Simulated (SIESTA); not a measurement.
Input and output of a self-consistent single point for BaP4Pd2 (I4/mmm, 7 atoms in the cell) (SIESTA)

Level of theory: LDA PW92, numerical atomic orbitals DZP, PseudoDojo LDA standard norm-conserving potentials (rewritten from UPF to PSML) (SIESTA).

Input as run:

```
# files in the folder: Ba.psml P.psml Pd.psml (PseudoDojo LDA standard)
SystemName  Ba(P2Pd)2
SystemLabel Ba(P2Pd)2

NumberOfAtoms                7
NumberOfSpecies              3
%block ChemicalSpeciesLabel
  1 56 Ba
  2 15 P
  3 46 Pd
%endblock ChemicalSpeciesLabel
LatticeConstant              1.0 Bohr
%block LatticeVectors
    -6.466472723    6.466472723    5.644413513
     6.466472723   -6.466472723    5.644413513
     6.466472723    6.466472723   -5.644413513
%endblock LatticeVectors
AtomicCoordinatesFormat      Fractional
%block AtomicCoordinatesAndAtomicSpecies
     0.000000000    0.000000000    0.000000000  1
     0.273810000    0.500000000    0.773810000  2
     0.726190000    0.500000000    0.226190000  2
     0.500000000    0.726190000    0.226190000  2
     0.500000000    0.273810000    0.773810000  2
     0.750000000    0.250000000    0.500000000  3
     0.250000000    0.750000000    0.500000000  3
%endblock AtomicCoordinatesAndAtomicSpecies

XC.functional                LDA
XC.authors                   PW92
PAO.BasisSize                DZP
PAO.EnergyShift              0.005 Ry
MeshCutoff                   400 Ry
%block kgrid.MonkhorstPack
    6   0   0  0.0
    0   6   0  0.0
    0   0   6  0.0
%endblock kgrid.MonkhorstPack
OccupationFunction           FD
ElectronicTemperature        0.136 eV

MaxSCFIterations             150
SCF.Mixer.Method             Pulay
SCF.Mixer.Weight             0.2
SCF.Mixer.History            8
SCF.DM.Tolerance             1.0E-04
Diag.ParallelOverK           true
WriteForces                  true
```

Log, with long lists cut:

```
reinit: Reading from file input.fdf

reinit: System Name: Ba(P2Pd)2
reinit: System Label: Ba(P2Pd)2

coor:   Atomic-coordinates input format  =     Fractional

siesta: Atomic coordinates (Bohr) and species
siesta:      0.00000   0.00000   0.00000  1        1
siesta:      6.46647   3.54117   0.00000  2        2
siesta:      0.00000   2.92530   5.64441  2        3
siesta:      2.92530   0.00000   5.64441  2        4
siesta:      3.54117   6.46647   0.00000  2        5
siesta:     -0.00000   6.46647   2.82221  3        6
siesta:      6.46647  -0.00000   2.82221  3        7

siesta: System type = bulk

initatomlists: Number of atoms, orbitals, and projectors:      7    99   126

siesta: ******************** Simulation parameters ****************************
redata: Spin configuration                          = none
redata: Time-Reversal Symmetry                      = T
redata: Number of Atomic Species                    =        3
redata: Mesh Cutoff                                 =   400.0000 Ry
redata: Net charge of the system                    =     0.0000 |e|
redata: Min. number of SCF Iter                     =        0
redata: Max. number of SCF Iter                     =      150
redata: SCF convergence failure will abort job
redata: SCF mix quantity                            = Hamiltonian
redata: Mix DM or H after convergence               =   F
redata: Recompute H after scf cycle                 =   F
redata: Mix DM in first SCF step                    =   T
redata: No kicks to SCF
redata: DM Mixing Weight for Kicks                  =     0.5000
redata: Require Harris convergence for SCF          =   F
redata: Harris energy tolerance for SCF             =     0.000100 eV
redata: Require DM convergence for SCF              =   T
redata: DM tolerance for SCF                        =     0.000100
redata: Require EDM convergence for SCF             =   F
redata: EDM tolerance for SCF                       =     0.001000 eV
redata: Require H convergence for SCF               =   T
redata: Hamiltonian tolerance for SCF               =     0.001000 eV
redata: Require (free) Energy convergence for SCF   =   F
redata: (free) Energy tolerance for SCF             =     0.000100 eV
redata: Using DFT-D3 dispersion                     =   F
redata: Using Saved Data (generic)                  =   F
redata: Method of Calculation                       = Diagonalization
redata: Electronic Temperature                      =  1578.2145 K
redata: Number of TDED substeps                     =        3
redata: Dynamics option                             = Single-point calculation
redata: Save all siesta data in one NC              =   F
redata: ***********************************************************************

%block SCF.Mixers
  Pulay
%endblock SCF.Mixers

%block SCF.Mixer.Pulay
  # Mixing method
  method pulay
  variant stable

  # Mixing options
  weight 0.2000
  weight.linear 0.2000
  history 8
%endblock SCF.Mixer.Pulay

DM_history_depth set to one: no extrapolation allowed by default for geometry relaxation
Size of DM history Fstack: 1
Total number of electrons:    66.000000
Total ionic charge:    66.000000

* ProcessorY, Blocksize:    1  64

* Orbital distribution balance (max,min):    99    99

k-point displ. along   1 input, could be:     0.00    0.50
k-point displ. along   2 input, could be:     0.00    0.50
k-point displ. along   3 input, could be:     0.00    0.50
 Kpoints in:          144 . Kpoints trimmed:          132

siesta: k-grid: Number of k-points = 132
siesta: k-points from Monkhorst-Pack grid
siesta: k-cutoff (effective) =    17.061 Ang
siesta: k-point supercell and displacements
siesta: k-grid:     6     0     0      0.000
siesta: k-grid:     0     6     0      0.000
siesta: k-grid:     0     0     6      0.000

diag: Algorithm                                     = D&C
diag: Parallel over k                               =   F
diag: Use parallel 2D distribution                  =   F
diag: Parallel block-size                           = 64
diag: Parallel distribution                         =     1 x     1
diag: Used triangular part                          = Lower
diag: Absolute tolerance                            =  0.100E-15
diag: Orthogonalization factor                      =  0.100E-05
diag: Memory factor                                 =  1.0000

superc: Internal auxiliary supercell:     5 x     5 x     5  =     125
superc: Number of atoms, orbitals, and projectors:    875  12375  15750

                        Single-point calculation

superc: Internal auxiliary supercell:     5 x     5 x     5  =     125
superc: Number of atoms, orbitals, and projectors:    875  12375  15750

outcell: Unit cell vectors (Ang):
       -3.421910    3.421910    2.986895
        3.421910   -3.421910    2.986895
        3.421910    3.421910   -2.986895

outcell: Cell vector modules (Ang)   :    5.686869    5.686869    5.686869
outcell: Cell angles (23,13,12) (deg):    106.0135    106.0135    116.6330
outcell: Cell volume (Ang**3)        :    139.8998
new_DM -- step:     1
Initializing Density Matrix...

Attempting to read DM from file... Failed...
DM filled with atomic data:

InitMesh: MESH = 60 x 60 x 60 = 216000
InitMesh: Mesh cutoff (required, used) =   400.000   424.852 Ry

stepf: Fermi-Dirac step function

        iscf     Eharris(eV)        E_KS(eV)     FreeEng(eV)     dDmax    Ef(eV) dHmax(eV)
   scf:    1    -8833.393202    -8866.367940    -8866.474502  1.791368 -5.287242  3.959095
   scf:    2    -8867.374536    -8867.147323    -8867.260461  0.161709 -5.067466  1.658853
   scf:    3    -8867.236811    -8867.194254    -8867.307901  0.059859 -5.011719  1.135114
   scf:    4    -8867.253056    -8867.228405    -8867.342627  0.107461 -4.926303  0.241702
   scf:    5    -8867.233487    -8867.231314    -8867.345282  0.026383 -4.915482  0.007456
   scf:    6    -8867.231425    -8867.231376    -8867.345358  0.001242 -4.914731  0.002882
   scf:    7    -8867.231419    -8867.231399    -8867.345368  0.000908 -4.914343  0.005443
   scf:    8    -8867.231367    -8867.231383    -8867.345370  0.000769 -4.913805  0.000455
   scf:    9    -8867.231385    -8867.231384    -8867.345370  0.000072 -4.913903  0.001183
   scf:   10    -8867.231380    -8867.231382    -8867.345370  0.000049 -4.913845  0.000033

SCF Convergence by DM+H criterion
max |DM_out - DM_in|         :     0.0000493990
max |H_out - H_in|      (eV) :     0.0000333791
SCF cycle converged after 10 iterations

Using DM_out to compute the final energy and forces

siesta: E_KS(eV) =            -8867.2314

siesta: E_KS - E_eggbox =     -8867.2314

siesta: Atomic forces (eV/Ang):
     1    0.000000   -0.000000   -0.000000
     2   -0.000000   -0.624958    0.000000
     3   -0.000000    0.624958    0.000000
     4    0.624958   -0.000000    0.000000
     5   -0.624958   -0.000000    0.000000
     6   -0.000000   -0.000000   -0.000000
     7   -0.000000   -0.000000    0.000000
   Tot    0.000000    0.000000   -0.000000
   Max    0.624958
   Res    0.272754    sqrt( Sum f_i^2 / 3N )
   Max    0.624958    constrained

Stress tensor Voigt[x,y,z,yz,xz,xy] (kbar):       14.34       14.34       18.56        0.00        0.00        0.00
(Free)E + p*V (eV/cell)    -8868.7206
Target enthalpy (eV/cell)    -8867.3454

siesta: Program's energy decomposition (eV):
siesta: Ebs     =     -1637.774739
siesta: Eions   =     12653.485703
siesta: Ena     =      2094.986130
siesta: Ekin    =      2922.277384
siesta: Enl     =       273.205798
siesta: Eso     =         0.000000
siesta: Edftu   =         0.000000
siesta: DEna    =        16.372087
siesta: DUscf   =         0.768830
siesta: DUext   =         0.000000
siesta: Ex      =     -1379.324875
siesta: Ec      =      -142.031033
siesta: Exc     =     -1521.355908
siesta: Eharris =     -8867.231380
siesta: Etot    =     -8867.231382
siesta: FreeEng =     -8867.345370

siesta: Atomic forces (eV/Ang):
siesta:      1    0.000000   -0.000000   -0.000000
siesta:      2   -0.000000   -0.624958    0.000000
siesta:      3   -0.000000    0.624958    0.000000
siesta:      4    0.624958   -0.000000    0.000000
siesta:      5   -0.624958   -0.000000    0.000000
siesta:      6   -0.000000   -0.000000   -0.000000
siesta:      7   -0.000000   -0.000000    0.000000
siesta: ----------------------------------------
siesta:    Tot    0.000000    0.000000   -0.000000

siesta: Stress tensor (static) (eV/Ang**3):
siesta:     0.008952    0.000000    0.000000
siesta:     0.000000    0.008952    0.000000
siesta:     0.000000    0.000000    0.011586

siesta: Cell volume =        139.899806 Ang**3

siesta: Pressure (static):
siesta:                Solid            Molecule  Units
siesta:          -0.00010706         -0.00009649  Ry/Bohr**3
siesta:          -0.00982993         -0.00885935  eV/Ang**3
siesta:         -15.74927685        -14.19423950  kBar
```

The run converged in 10 iterations.

The starting cell comes from a database of computed structures (which also holds hypothetical and non-ambient phases and stackings), without a prior relaxation at this level. Spin polarisation is off. Values carry the incompleteness of an atom-centred basis.

Cost on one core of a shared machine: roughly 60 s.
